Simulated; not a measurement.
This input is the reference run, SnS2 in the CdI2 type structure (space group P-3m1, No. 164; layered, stacked along the Cartesian z axis), computed with PBE-D3(BJ) (plane waves to 420 eV, PAW, no SOC), earlier PAW set:

Input:
```yaml
crystal:
  lattice:
    - [3.6694506512, 0, 0]
    - [-1.8347253256, 3.1778374819, 0]
    - [0, 0, 5.8076322144]
  atoms:
    - { symbol: Sn, position: [0, 0, 0] }
    - { symbol: S, position: [0.3333333333, 0.6666666667, 0.2545480905] }
    - { symbol: S, position: [0.6666666667, 0.3333333333, 0.7454519095] }
basis: { ecutwfc: 420, ecutrho_ratio: 4, xc_grid: 2, fft_grid_basis: typed }
kpoints: { mp_grid: { grid: [10, 10, 6] } }
hamiltonian:
  xc: pbe
  dispersion: d3bj
  pseudopotentials: { paw: { folder: ./paw }, kind: paw }
scf: { occupations: { method: fermi_dirac, width: 0.05 }, convergence: { dr2_threshold: 0.0000000003 } }
output: { forces: true, stress: true }
checkpoint: { write: state.ck, write_every: 1000 }
```

Question: Write the input for this change: uniaxial stress, 0.5 GPa compression along x; all other stress components relax to zero.

Answer: 
Input:
```yaml
crystal:
  lattice:
    - [3.6694506512, 0, 0]
    - [-1.8347253256, 3.1778374819, 0]
    - [0, 0, 5.8076322144]
  atoms:
    - { symbol: Sn, position: [0, 0, 0] }
    - { symbol: S, position: [0.3333333333, 0.6666666667, 0.2545480905] }
    - { symbol: S, position: [0.6666666667, 0.3333333333, 0.7454519095] }
basis: { ecutwfc: 420, ecutrho_ratio: 4, xc_grid: 2, fft_grid_basis: typed }
kpoints: { mp_grid: { grid: [10, 10, 6] } }
hamiltonian:
  xc: pbe
  dispersion: d3bj
  pseudopotentials: { paw: { folder: ./paw }, kind: paw }
scf: { occupations: { method: fermi_dirac, width: 0.05 } }
relax: { f_tol: 0.005, max_steps: 50, cell: { stress_tol: 0.01, sigma_target: [0.5, 0, 0, 0, 0, 0] } }
output: { forces: true, stress: true }
checkpoint: { write: state.ck, write_every: 1000 }
```
This is the input that was run.

Load acts through the strain it causes; cell and atoms are relaxed under it. sigma_target is in GPa, compression positive, in the order xx, yy, zz, yz, xz, xy. Beyond what the load breaks, stability against distortions was not tested.
